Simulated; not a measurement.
The starting structures come from a database of crystals and need not be the phases stable at ambient conditions.

By PBEsol, the system below comes out a metal.

A figure of merit of an interconnect metal is its ballistic conductance per area.

```xyz
6
Lattice="4.7653 0.0000 0.0000 -2.3827 4.1269 0.0000 0.0000 0.0000 3.0090" Properties=species:S:1:pos:R:3 pbc="T T T"
Hf     0.0000     0.0000     0.0000
Co     2.3827     0.0000     1.5045
Co     1.1913     2.0634     1.5045
Co    -1.1913     2.0634     1.5045
B      2.3827     1.3756     0.0000
B      0.0000     2.7513     0.0000
```

Space group of this cell: P6/mmm. The cell is taken as given; by PBEsol its mean pressure is 2.1 GPa.

The current flows along the normal of the first two printed cell vectors, the (001) plane of the conventional cell. The run is non-magnetic (no spin polarisation) and without spin-orbit coupling; the value is a mean over 0.1 eV about the Fermi level.

### Question
Give the ballistic conductance per area that PBEsol yields.

### Answer
0.99 × 10¹⁵ S/m² for both spins.
